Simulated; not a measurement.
Structure of amorphous silicon (Si$_{64}$) (periodic cell): The frame is taken from the quench, at a set temperature of 300 K (mean kinetic temperature of the stretch 335 K), run with the CHGNet potential and a short-range wall. The volume is set by the preparation, not predicted. It is a model cell: composition and starting density were chosen by hand, and all elements were melted together. Levels lie close to the Fermi energy in this frame, and no moments were tried. The stretch lasted under a few ps.

```xyz
64
Lattice="10.9345 0.0000 0.0000 0.0000 10.9345 0.0000 0.0000 0.0000 10.9345" Properties=species:S:1:pos:R:3 pbc="T T T"
Si     6.5430     1.9644     5.4626
Si     6.4578     6.9145     1.3036
Si     5.2431    10.8032     2.4702
Si     2.1363     8.4254     7.8680
Si     9.7791     4.3407     9.9226
Si     4.8323     4.1752     0.1537
Si    10.9280     2.0711     2.2327
Si     4.6643     8.1119    10.8802
Si    10.0148     6.4747     8.5854
Si     4.8613     9.0643     3.9838
Si    10.0003     9.1152     5.0629
Si     1.3092     9.2115     5.7106
Si    10.6829     0.2685     3.7711
Si     0.3054     6.1904     6.5465
Si     5.6249    10.2538     0.0832
Si     0.9514     5.4416     2.9270
Si     7.5595     4.0608     6.2524
Si     9.7484     6.9501     4.3930
Si     6.2019     7.3537     8.8135
Si    10.4429     3.8435     3.6852
Si     3.9313     1.8481     3.0780
Si     0.3628     8.3990     9.5006
Si     1.7595     6.8549    10.8189
Si     2.9023     1.9886     8.7332
Si     0.9687     1.1654     7.6819
Si     3.9076     4.0883     7.9781
Si     3.9887     5.6897     6.1733
Si     7.7643     6.3729     5.4067
Si     2.0668     1.6571     1.5946
Si     8.2510     8.7312     2.2430
Si     5.1186     3.7927     2.3588
Si     6.4659     3.7372     8.2438
Si     1.5048     0.5827     5.5167
Si     8.7633     9.7063     7.0571
Si     3.8293     6.0174     9.8067
Si     1.6671     8.2478     1.7949
Si     2.2231     5.7814     7.8751
Si     8.6109     6.0004     0.7105
Si     6.9322     0.2616     6.9239
Si     8.1252     7.4399     7.5787
Si     3.7894     1.1175     5.3544
Si    10.5195     3.1383     7.9897
Si     6.5432     7.4563     3.6917
Si     9.2550     2.3438     0.5571
Si     1.0710     4.5964    10.5335
Si     2.0463     6.2230     4.8718
Si    10.6046     9.5849     2.1007
Si     3.1611     9.5010     9.6082
Si    10.2854     7.1019     2.0914
Si     8.8313     0.4911    10.1425
Si     4.4423     7.8441     7.2525
Si     9.8866     4.1641     5.9617
Si     8.5356     4.4807     2.6243
Si     7.2014     2.8196     1.8615
Si     7.0956     0.8682     3.4618
Si     2.7696     3.0595    10.8588
Si     1.9269    10.3610     0.6113
Si     6.6234     5.4638     9.9493
Si     4.8614    10.0427     6.1857
Si    10.3161    10.5462     8.6489
Si     2.7067     8.2318     3.9658
Si     4.6408     0.4261     9.0707
Si     6.9618     1.4482     8.9965
Si     7.8232     9.3942    10.9336
```

Level of theory: PBE, scalar-relativistic without spin-orbit coupling (plane waves to 420 eV, PAW). Sampling: one k-point at (1/4, 1/4, 1/4); Fermi-Dirac width 0.05 eV; no spin polarisation. One k-point is coarse where levels lie close to the Fermi energy, as here: forces can move by some tenths of an eV/Å on a denser mesh.

**Question.** What static pressure (without the ions' kinetic part) does the frame have on this sampling and cutoff?

**Answer.** -0.44 GPa

**Question.** What forces act on the atoms?

**Answer.** 
```tsv
atom	Fx	Fy	Fz
Si1	-0.34	0.61	-0.49
Si2	-0.12	-0.04	0.47
Si3	-0.38	0.59	-0.63
Si4	-0.74	-0.71	-0.99
Si5	-0.33	-0.02	0.11
Si6	-0.17	0.64	-0.82
Si7	-1.77	0.17	0.55
Si8	0.84	-0.75	-0.25
Si9	0.00	0.35	0.25
Si10	0.40	0.13	0.37
Si11	-0.13	1.30	0.45
Si12	0.96	-0.15	-0.13
Si13	-0.05	0.07	1.01
Si14	-1.37	-0.05	-1.05
Si15	-0.17	0.46	1.18
Si16	0.02	0.14	-0.59
Si17	-0.23	0.44	-1.17
Si18	0.46	-0.67	0.76
Si19	-1.72	1.25	0.42
Si20	0.38	-0.28	0.47
Si21	-0.02	-0.96	-0.33
Si22	-0.24	-0.31	-0.24
Si23	-0.09	0.06	-0.15
Si24	0.35	0.43	0.19
Si25	-0.95	0.31	0.55
Si26	1.08	-0.48	-0.02
Si27	0.40	0.01	-0.48
Si28	-1.18	-0.63	0.04
Si29	1.46	-1.16	-0.01
Si30	-0.01	0.37	0.24
Si31	0.37	0.19	0.82
Si32	-0.53	-0.22	1.08
Si33	-0.30	0.41	-0.65
Si34	0.24	-0.34	-0.50
Si35	-0.17	0.04	0.35
Si36	0.70	0.26	0.59
Si37	0.03	0.46	1.04
Si38	0.20	-0.16	-0.20
Si39	-0.24	-0.77	0.10
Si40	0.34	0.55	-0.54
Si41	0.47	0.56	-0.11
Si42	0.44	-0.44	-0.47
Si43	0.00	-0.14	-0.67
Si44	-0.45	0.75	-0.07
Si45	0.09	0.59	0.10
Si46	0.54	-0.64	0.31
Si47	0.07	0.27	-0.88
Si48	0.10	0.92	0.57
Si49	0.40	-0.24	-0.29
Si50	-0.56	-0.04	0.50
Si51	0.03	-0.38	-0.12
Si52	0.89	-0.24	0.57
Si53	-0.21	0.97	-0.27
Si54	0.07	-1.42	0.45
Si55	0.84	0.66	-0.71
Si56	-0.15	-0.06	-1.02
Si57	-0.41	-0.41	0.06
Si58	0.34	-2.06	0.68
Si59	0.60	0.05	0.17
Si60	0.90	-0.55	-0.08
Si61	-0.81	0.35	0.00
Si62	0.59	-0.26	0.13
Si63	-0.63	0.08	-0.49
Si64	-0.13	0.13	-0.18
```
(forces in eV/Å)
